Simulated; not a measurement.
System: Ge vacancy in rutile GeO2 (charge state -4). The step: one Ge atom jumps into the vacancy from a nearby Ge site; the atom moves 2.69 Å along (0.00, 0.00, -0.92) of the unit cell; the moving atom starts with neighbours 2 O at 1.80, 4 O at 1.98 Å and ends with 2 O at 1.80, 4 O at 1.98 Å. DFT values are from the program (plane-wave PAW, 420 eV unless said) in a cell of 72 host sites, spin-restricted, static, with no finite-size correction. The charge state is imposed; whether it is stable for some Fermi level was not computed. Forms of the defect that were not tried may lie lower. For the PBE band: the saddle point's order was not checked, and it lies on a symmetry element of the cell, where a band can be held.

| Level | Forward barrier (eV) | Cost of the band or of the saddle's single point |
|---|---|---|
| PBE, one k-point at (0.250, 0.250, 0.250), band relaxed | 2.41 | roughly 60 core-minutes |
| PBE, a 2×2×2 k-point mesh shifted by half a step, same geometries | 2.41 | very roughly 2.5 core-minutes |
| r2SCAN at 500 eV, one k-point at (0.250, 0.250, 0.250), same geometries | [?] | roughly 90 core-seconds |

Question: Some entries are withheld; supply them.

Answer: 
- r2SCAN at 500 eV, one k-point at (0.250, 0.250, 0.250), same geometries, Forward barrier (eV): 2.40

The program is an electronic-structure code.
